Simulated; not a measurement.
A periodic model of amorphous Zr$_{20}$O$_{45}$Nb$_{2}$:

```
Nb2Zr20O45
1.0
    9.36626     0.00965    -0.10302
    0.00965     9.79949    -0.15006
   -0.10302    -0.15006     9.44073
Zr O Nb
20 45 2
Direct
  0.46270   0.28158   0.44689
  0.43940   0.15399   0.85638
  0.88301   0.17525   0.42108
  0.79130   0.75180   0.90325
  0.57071   0.92393   0.62251
  0.23729   0.17631   0.10801
  0.42769   0.83349   0.07963
  0.40626   0.62106   0.40963
  0.75598   0.26543   0.74994
  0.92107   0.42903   0.02924
  0.92874   0.90871   0.62896
  0.74369   0.85179   0.30806
  0.40017   0.47204   0.74473
  0.07112   0.77385   0.23158
  0.52303   0.47000   0.08815
  0.28114   0.99808   0.42584
  0.87893   0.04693   0.04765
  0.08397   0.46044   0.34483
  0.99283   0.52819   0.68521
  0.12565   0.23058   0.69225
  0.96786   0.84267   0.39757
  0.35076   0.25646   0.65487
  0.09530   0.33445   0.15196
  0.72713   0.50937   0.05303
  0.77652   0.47045   0.66071
  0.66196   0.66238   0.39382
  0.60118   0.80370   0.96344
  0.69310   0.26751   0.51762
  0.80783   0.06469   0.25097
  0.07423   0.03938   0.10445
  0.33633   0.16751   0.30274
  0.40763   0.29918   0.03625
  0.93288   0.59270   0.89136
  0.51864   0.48721   0.55504
  0.91788   0.12787   0.65035
  0.21108   0.17127   0.87797
  0.08946   0.11434   0.42539
  0.47356   0.07490   0.50370
  0.03718   0.35495   0.53750
  0.56559   0.33523   0.82195
  0.55892   0.89872   0.23746
  0.74029   0.79103   0.69231
  0.18669   0.44747   0.75103
  0.96061   0.34350   0.81424
  0.90122   0.92900   0.86198
  0.33575   0.66188   0.66756
  0.57174   0.40784   0.30501
  0.75252   0.96942   0.49807
  0.40145   0.03581   0.03024
  0.92158   0.57505   0.47161
  0.15776   0.96760   0.63391
  0.18486   0.65271   0.37223
  0.85955   0.36444   0.32087
  0.42813   0.63664   0.19563
  0.29577   0.42485   0.40497
  0.86155   0.82449   0.11935
  0.25795   0.88339   0.24363
  0.00669   0.58069   0.17345
  0.23439   0.79424   0.94226
  0.40237   0.94429   0.76195
  0.81261   0.23025   0.98278
  0.41626   0.82466   0.48970
  0.05011   0.73806   0.68877
  0.63352   0.08378   0.76499
  0.44209   0.57025   0.92320
  0.24445   0.81227   0.75026
  0.73519   0.48386   0.45381
```

Methods: PBE, scalar-relativistic without spin-orbit coupling; r2SCAN, scalar-relativistic without spin-orbit coupling; HSE06, scalar-relativistic without spin-orbit coupling. Neutral PBE cell, which sets geometry, pressure and energy: sampling: a 2×2×2 Γ-centred mesh; Fermi-Dirac width 0.02 eV; no spin polarisation. Exact exchange is cut at the faces of this 9 Å cell, which leaves hybrid gaps a finite-size error.

It comes from a melt-quench run on a machine-learned potential (CHGNet), relaxed afterwards by DFT. O atoms were pushed apart during the dynamics, to hinder bonds among them. The hot cell started wider than the set density and was brought back towards it in steps. It is the lowest in DFT energy of 2 quenches. It is a model cell: composition and starting density were chosen by hand, and all elements were melted together. No dispersion term was used. The quench was far faster than any real one, so the model tends to hold more defects than a real film. Values belong to this one cell and scatter from quench to quench. The volume was held where the preparation left it and the shape relaxed.

Question: Give the pressure, the energy against reference phases and the spacing of the highest filled and lowest empty levels.

Answer: 
```yaml
Pressure on a 2×2×2 Γ-centred mesh: 0.09 GPa
Largest force and stress component on that mesh (the relaxation ran on the zone centre alone): 0.09 eV/Å and 0.2 GPa
Energy relative to monoclinic ZrO2 + Nb2O5 (C2/m) (lowest mix at this level among the phases computed, not always the ambient ones): 0.172 eV/atom
Gap on a 2×2×2 Γ-centred mesh (PBE): 3.23 eV
Gap at the zone centre (PBE): 3.26 eV
Gap at the zone centre (r2SCAN): 3.67 eV
Gap at the zone centre (HSE06): 4.74 eV
Distance between the nearest levels spread over more than a fifth of the atoms or a third of the atoms of their main element (six at least) (PBE, zone centre): 3.26 eV
```

Question: At PBE and the zone centre, how localised are the states just below and above the Fermi level (participation number: the atoms over which a state spreads)?

Answer: The highest filled state is spread over 15.5 atoms' worth, largest on O37, with weights by element (charge in smoothed Voronoi cells) O 0.95, Zr 0.04, Nb 0.01. The lowest empty state is spread over 11.4 atoms' worth, largest on Nb66, with weights by element (charge in smoothed Voronoi cells) Nb 0.35, O 0.33, Zr 0.32.

Bonds are counted up to Zr-Zr 3.41 Å, Zr-O 3.00 Å, Zr-Nb 3.27 Å, O-O 1.58 Å, O-Nb 2.53 Å, Nb-Nb 3.12 Å. Two cations that share two anions don't count as bonded, nor two that share one unless they lie closer than Zr-Zr 3.32 Å, Zr-Nb 3.18 Å, Nb-Nb 3.04 Å.

Added carriers, by PBE, scalar-relativistic without spin-orbit coupling on the zone centre alone. Charged cells keep the cell fixed and stand in a uniform background, with no image correction, at a width of 0.01 eV; where the count is odd the moment is locked at 1 μB, unless the neutral cell bore moments. Each starts from the undistorted neutral geometry alone. PBE's self-interaction favours spread-out carriers, so it can miss traps that a hybrid finds.

Question: What happens at PBE when the cell takes an extra electron and the atoms relax?

Answer: Relaxation lowers the charged cell by 0.19 eV. The largest moves are O46 0.16 Å, O43 0.12 Å, O60 0.11 Å, Zr8 0.10 Å. The level that holds the added charge spreads over 4.6 atoms' worth, most on Nb66 (weight 0.45): a localised (trapped) carrier, which neighbours of that atom can share. No bond crosses its cut-off with a change of over 0.15 Å (metal-metal contacts aside). Made neutral again at that geometry, the cell lies +0.47 eV from the neutral start.

Question: What happens at PBE when the cell takes a hole and the atoms relax?

Answer: Relaxation lowers the charged cell by 0.29 eV. The largest moves are O37 0.92 Å, O39 0.84 Å, O43 0.48 Å, O65 0.33 Å. The level that was emptied spreads over 3.3 atoms' worth, most on O37 (weight 0.48): a localised (trapped) carrier, which neighbours of that atom can share. Bonds broken: Zr4-O24, Zr19-O39, Zr20-O37. Bonds formed: Zr11-O37. Made neutral again at that geometry, the cell lies +1.12 eV from the neutral start.
